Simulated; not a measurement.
Unnamed-code run on SnSe (rock-salt phase, not the layered orthorhombic ground state; I4mm since Sn sits slightly off its site; 2 atoms in the cell): self-consistent single point.

Method: LDA (PW92), default PAW files made with PBE (plane waves; the unnamed code).

The change in words: lattice scaled by 0.98; basis.ecutrho_ratio: default → 10. Reference geometry:
```
CELL_PARAMETERS angstrom
      0.00000     3.00140     3.00140
      3.00140     0.00000     3.00140
      3.00140     3.00140     0.00000
ATOMIC_POSITIONS crystal
  Sn 0.00833 0.00833 0.99167
  Se 0.50000 0.50000 0.50000
```

Reference input (self-consistent single point, DFT, LDA (PW92), plane waves, default PAW files made with PBE): basis.ecutwfc = 420 eV; kpoints.mp_grid.grid = 7 7 7; hamiltonian.xc = lda; hamiltonian.pseudopotentials = {kind: paw} (the program's default PAW files); scf.occupations.method = fermi_dirac; scf.occupations.width = 0.136 eV. This run's input differs from it in these lines:

Unnamed-code input:
```diff
@@ -3,10 +3,11 @@
   lattice:
-    - [0.00000000, 3.00140400, 3.00140400]
-    - [3.00140400, 0.00000000, 3.00140400]
-    - [3.00140400, 3.00140400, 0.00000000]
+    - [0.00000000, 2.94137600, 2.94137600]
+    - [2.94137600, 0.00000000, 2.94137600]
+    - [2.94137600, 2.94137600, 0.00000000]
   atoms:
-    - { symbol: Sn, position_ang: [-0.00000000, -0.00000000, 0.04999739] }
-    - { symbol: Se, position_ang: [3.00140400, 3.00140400, 3.00140400] }
+    - { symbol: Sn, position_ang: [0.00000000, 0.00000000, 0.04899744] }
+    - { symbol: Se, position_ang: [2.94137600, 2.94137600, 2.94137600] }
 basis:
   ecutwfc: 420.0
+  ecutrho_ratio: 10
 kpoints:
```

Output (repeated stretches shortened):

```
SCF iter   1: F=—  HF=-11263.667402 eV  |F-HF|=—  |Δ(HF+E_count)|=         —  Δρ=5.40e-3  dr2=8.21e-3  ethr=1.77e-3  ⟨swp⟩=5.2  Hψ=3531  notcnv=0
all-band conjugate gradients solve this SCF's bands
preconditioner: auto → none
SCF iter   2: F=—  HF=-11263.662753 eV  |F-HF|=—  |Δ(HF+E_count)|=   4.65e-3  Δρ=2.09e-3  dr2=1.63e-3  ethr=2.74e-5  ⟨swp⟩=2.0  Hψ=1338  notcnv=0
SCF iter   3: F=—  HF=-11263.662202 eV  |F-HF|=—  |Δ(HF+E_count)|=   5.51e-4  Δρ=3.86e-4  dr2=8.70e-5  ethr=5.43e-6  ⟨swp⟩=2.0  Hψ=1162  notcnv=0
SCF iter   4: F=—  HF=-11263.662172 eV  |F-HF|=—  |Δ(HF+E_count)|=   2.94e-5  Δρ=5.82e-5  dr2=2.34e-6  ethr=2.90e-7  ⟨swp⟩=2.0  Hψ=1353  notcnv=0
iter 5 did not close the SCF: its close was put off for the readings that it lacked (scf_convergence_deferred on its scf_iter line)
SCF iter   5: F=-11263.662170 eV  HF=-11263.662170 eV  |F-HF|=2.63e-8  |Δ(HF+E_count)|=   2.40e-6  Δρ=2.14e-5  dr2=8.66e-8  ethr=7.78e-9  ⟨swp⟩=2.0  Hψ=1369  notcnv=0
SCF iter   6: F=-11263.662170 eV  HF=-11263.662170 eV  |F-HF|=1.49e-8  |Δ(HF+E_count)|=   6.04e-8  Δρ=6.22e-6  dr2=1.73e-8  ethr=2.89e-10  ⟨swp⟩=3.2  Hψ=3241  notcnv=0
SCF 1 converged in 6 iterations: F = -11263.662170 eV  dr2 = 1.73e-8
Free energy (F): -11263.662170 eV
Internal energy: -11263.648098 eV  (E = F + TS)
E sigma→0 (E₀):  -11263.655134 eV
Entropy (-TS):   -0.014072 eV (-7.036 meV/atom)
Fermi energy:    10.072377 eV
--- Forces (eV/Å), atoms counted from 1 ---
  atom   1  Sn     0.00000000     0.00000000    -0.02288924
  atom   2  Se    -0.00000000     0.00000000     0.02295758
--- Stress (GPa, compression-positive) ---
        0.285357       0.000000       0.000000
        0.000000       0.285357       0.000000
        0.000000       0.000000       0.371101
  P = ⅓ Tr σ = 0.3139 GPa (3.139 kbar)
  The stress holds the Pulay correction. Without it, at fixed plane waves, as pw.x and ABINIT print it: P = 0.2829 GPa
```

The run converged in 6 iterations. Against the reference run the free energy goes down by 13.8 meV/atom, the pressure goes from -2.93 to 0.31 GPa, the largest force goes from 0.009 to 0.023 eV/Å and the gap on the mesh goes from 0.724 to 0.610 eV. This Γ-centred 7 × 7 × 7 mesh misses the L point, near which rock-salt SnSe has its band edges, so neither value is the crystal's true gap, and their change needn't be that of the true gap. The full log also holds: “iter 5 did not close the SCF: its close was put off for the readings that it lacked (scf_convergence_deferred on its scf_iter line)”.

The starting cell comes from a database of computed structures (which also holds hypothetical and non-ambient phases and stackings), without a prior relaxation at this level. Its lattice was rescaled by up to half a per cent. One atom was moved a little off its site on purpose. For this run, on top of that: lattice scaled by 0.98. The unnamed code's pressure includes its estimate of the finite-basis (Pulay) stress.
